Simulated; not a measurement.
## Step by step: formation energy of AlFe (CsCl type, Pm-3m) from the elements

Consider the formation energy of AlFe (CsCl type, Pm-3m) from the elements. Reaction: Al (fcc) + Fe (bcc) → AlFe (CsCl type). The sign is products less reactants. The value is per atom of the solid.

AlFe (CsCl type, Pm-3m), 2 atoms in the cell; spin state with PBE: net moment 0.7 μB a cell. Conventional cell: a = b = c = 2.876 Å, α = β = γ = 90.00°.

Fe (bcc, Im-3m), 1 atom in the cell; spin state with PBE: net moment 2.2 μB a cell.

The program with PAW potentials; structures come from PBE relaxations, nuclei static, no net charge. The program runs with its default PAW set. Other levels take these structures, unless marked own geometry. A dispersion term (D3(BJ), or D4 for r2SCAN) was computed beside these levels and is taken off wherever the name lacks it. Spin states are those reached from the starting moments, not proven ground states. Where moments are parallel, another order may lie lower. The state moves with the level: Fe (bcc) has a net moment of 2.6 μB with r2SCAN (own geometry) and 2.2 μB with PBE.

Total energies of the cells in eV, at zero smearing width. They compare only within one column; the weights balance every element.

| cell | atoms | weight | PBE | r2SCAN (own geometry) |
|---|---|---|---|---|
| AlFe (CsCl type) | 2 | +1 | -5018.62173 | -5026.52139 |
| Al (fcc) | 1 | −1 | -537.50370 | -540.41165 |
| Fe (bcc) | 1 | −1 | -4480.48514 | -4485.89232 |

PBE: (-5018.62173) − (-537.50370) − (-4480.48514) = -0.633 eV; dividing by 2 atoms gives -0.32 eV/atom.

r2SCAN (own geometry): (-5026.52139) − (-540.41165) − (-4485.89232) = -0.217 eV; dividing by 2 atoms gives -0.11 eV/atom.

What follows from the PBE value: A formula unit of AlFe has 2 atoms, so it forms with -0.3164 × 2 = -0.633 eV, or -61.1 kJ/mol at 96.485 kJ/mol per eV.
